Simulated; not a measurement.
Consider K2NiO2 (space group I4/mmm, No. 139; a = 3.917 Å, c = 12.617 Å; ferromagnetic). Axes: x, y, z lie along a, b, c of the conventional cell.

Method: PBEsol, spin-orbit coupling left out.

Strains are applied to the cell and any free atomic positions relax; under stress the whole cell relaxes.

One change was made to it. Results:

```tsv
quantity	base	after
smallest direct gap	0.83 eV	0.95 eV
energy relative to the base (free energy F)	0 meV/atom	+36 meV/atom
gap character	indirect	indirect
magnetic state	ferromagnetic	ferromagnetic
```

Name the change that was made.
(A) isotropic strain +4.98 %
(B) uniaxial stress, 1 GPa tension along z
(C) tensor shear ε_xy = −0.29 %
(D) uniaxial strain ε_zz = +4.21 %

A, isotropic strain +4.98 %. For comparison, the energy relative to the base in the other runs: uniaxial stress, 1 GPa tension along z gives +0.9 meV/atom; tensor shear ε_xy = −0.29 % gives 0.0 meV/atom; uniaxial strain ε_zz = +4.21 % gives +7.6 meV/atom.

Beyond what the load breaks, stability against distortions was not tested. No Hubbard U is applied and the magnetic state is the run's own (K2NiO2 ferromagnetic); other magnetic orders, which need larger cells, were not tried and can change the gap.
